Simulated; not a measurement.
BeS under load (space group Imm2), PBEsol with spin-orbit coupling, rigid bands. Condition of this run: uniaxial stress along [110] of -2 GPa (compression positive) (the target of the relaxation). Band gap 2.80 eV, N_c = 7.19e18 cm⁻³ and N_v = 2.30e19 cm⁻³ at 300 K, conductivity masses along x (a = (0.02, 2.43, 2.41) Å; b = (2.43, 0.02, 2.41) Å; c = (2.45, 2.45, 0.00) Å) of 0.300 mₑ (electrons) and 0.750 mₑ (holes). Take k_BT = 0.02585 eV.

Task: Find the intrinsic carrier density and the intrinsic Fermi level.

Result: n_i = √(N_c N_v) exp(−E_g/2k_BT) = 1.29e19 × exp(−54.15) = 3.9e-5 cm⁻³. The level lies (k_BT/2) ln(N_v/N_c) = 15 meV from mid-gap (positive towards the conduction band). Each 0.1 eV added to the gap lowers n_i by a factor of 6.9.

Task: A film of it is 5 nm thick, with its normal along x. Estimate the confinement energies in an infinite well.

Result: ħ²π²/(2m t²) = 0.376 eV·nm²/(m/mₑ × t²) gives 50.1 meV for electrons and 20.1 meV for holes, so the gap would widen to about 2.87 eV. Finite barriers and nonparabolic bands lower this, and with several valleys or bands the heaviest mass along the normal sets the lowest level, not this average.

Task: What thermal injection velocity √(2k_BT/πm) limits a ballistic channel along x?

Result: 9.82e6 cm/s for electrons and 6.21e6 cm/s for holes, a ratio of √(m_h/m_e) = 1.58, for dilute carriers.

Rigid bands with the computed gap; masses take one relaxation time for all states.
